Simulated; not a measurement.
**How the cohesive energy of GaSe (P-6m2, No. 187) moves with the method**

No measured value is used here.

```tsv
level (code)	value (eV/atom)	cell (Å³/atom)
LDA	4.03	23.35
PBE	3.22	28.59
PBEsol	3.59	24.83
PBE-D3(BJ)	3.49	24.44
r²SCAN	3.38	25.68
r²SCAN+rVV10	3.54	24.53
HSE06	3.22	27.54
```

Free atoms are spin-polarised, in the lowest state found; at levels without +SOC their spin–orbit coupling is left out.  LDA: LDA has no dispersion term either, though it tends to give short spacings of layers, chains or molecules. PBE, r²SCAN, HSE06: for a layered or molecular solid the relaxed cell lies over 5 % above the published volume, where the minimum can be shallow. PBE, PBEsol, r²SCAN, HSE06: the cell comes from a level without a dispersion term, which matters for the spacing of layers, chains or molecules. Each level is taken at its own relaxed cell. Cutoffs and k meshes differ between the levels. The program's density-functional and Hartree–Fock values are scalar-relativistic unless marked +SOC, with PAW data made under PBE.

The program is a code for electronic structure.
